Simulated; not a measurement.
Cost and result by functional for the surface energy of the (11-22) surface of hexagonal (lonsdaleite) Si in its 1x1 cell, outermost plane spacing 1.23 Å in the ideal cut (in the relaxation 4 Si–Si bonds formed), in the program (plane waves, PAW). Single points on the PBE structure, on one kind of machine; costs are rough ratios of the slab run's core time (references not counted) to the cheapest single point. r2SCAN's cost holds its higher cutoff (500 against 420 eV). Differences are taken against r2SCAN for comparison alone: no measured value is at hand, so the table doesn't rank accuracy.

Model: 28-atom slab, 11.1 Å thick at the start, 4x4x1 mesh, Fermi-Dirac 0.025 eV, dipole correction, all atoms relaxed; held to the start's symmetry, so lower structures may exist; no spin (no spin-polarised run to compare, though such a face may carry moments), no spin-orbit, no U. The slab shows no gap over 0.04 eV on its mesh. These notes are the PBE run's.

| functional | relative cost | surface energy (J/m²) | less r2SCAN (J/m²) |
|---|---|---|---|
| PBEsol | 1 | 1.49 | -0.20 |
| RPBE | 1 | 1.36 | -0.33 |
| LDA | 1 | 1.57 | -0.12 |
| r2SCAN | 2 | 1.69 | 0.00 |
| PBE (the relaxed run's value) | – | 1.44 | -0.25 |

The values span 0.33 J/m², while the single points' costs differ by a factor of roughly 2. Differences are of unrounded values.

The program is an electronic-structure code.
